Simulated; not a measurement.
The slab is alpha-Al2O3(0001), fully hydroxylated, (sqrt3 x sqrt3)R30 cell, 3 oxygen layers, lowest OH layer fixed; cell 8.3 x 8.3 Å at 120°; about 4 Å thick over the host's atoms, 18 atoms held. All values below come from PBE-D3(BJ) (plane waves to 420 eV, PAW). Sampling: 1x1x1 k points. The slab states were run without spin polarisation. No Hubbard U. Slab thickness, cell and mesh are as stated and are not converged limits. Electronic energies at 0 K: ends relaxed, saddle points by climbing-image NEB or a search from the band's top, no zero-point energy. The saddle order is not shown. The ends were relaxed from one prepared geometry each.

Consider this step: H2O attacks the fragment of NbCl5 (once exchanged) and HCl forms, starting from the surface left by an earlier step (NbCl5 exchanges a ligand with a surface O-H group and HCl forms), after HCl has left.

Start:

```
atom     x (Å)  y (Å)   z (Å)
------  ------  -----  ------
O(1)    -1.775  2.830   6.265
O(3)    -3.847  4.145   6.349
O(7)    -3.974  1.531   6.285
H(54)   -1.651  5.229   7.029
H(55)   -4.665  2.124   5.907
Nb(a0)  -3.556  3.100   7.918
Cl(a1)  -1.784  4.466   8.857
Cl(a3)  -5.439  1.791   8.736
Cl(a4)  -4.976  4.861   8.874
Cl(a5)  -2.173  1.240   8.780
O(b0)   -3.584  2.969  10.558
H(b1)   -3.523  3.907  10.814
H(b2)   -2.711  2.580  10.753
```

End:

```csv
atom,x (Å),y (Å),z (Å)
O(1),-1.780,2.824,6.218
O(3),-3.862,4.139,6.249
O(7),-3.983,1.498,6.213
H(54),-1.686,5.116,7.049
H(55),-4.637,2.121,5.825
Nb(a0),-3.552,3.091,7.818
Cl(a1),-0.909,6.844,9.403
Cl(a3),-5.048,1.562,8.869
Cl(a4),-4.991,4.648,8.918
Cl(a5),-1.954,1.551,8.848
O(b0),-2.175,4.334,8.571
H(b1),-1.703,5.808,9.123
H(b2),-1.463,3.799,8.975
```

**Question.** Give the geometry at the top of the path.

**Answer.** 
```csv
atom,x (Å),y (Å),z (Å)
O(1),-1.77,2.86,6.28
O(3),-3.83,4.15,6.31
O(7),-3.95,1.54,6.32
H(54),-1.66,5.43,7.03
H(55),-4.68,2.11,5.96
Nb(a0),-3.50,3.10,7.89
Cl(a1),-1.37,5.65,8.87
Cl(a3),-5.10,1.74,8.89
Cl(a4),-4.87,4.86,8.79
Cl(a5),-1.82,1.45,8.73
O(b0),-2.90,3.56,10.06
H(b1),-2.38,4.42,9.94
H(b2),-2.23,2.89,10.31
```
It lies 0.72 eV over the start.

Here NbCl5 is the monomer.
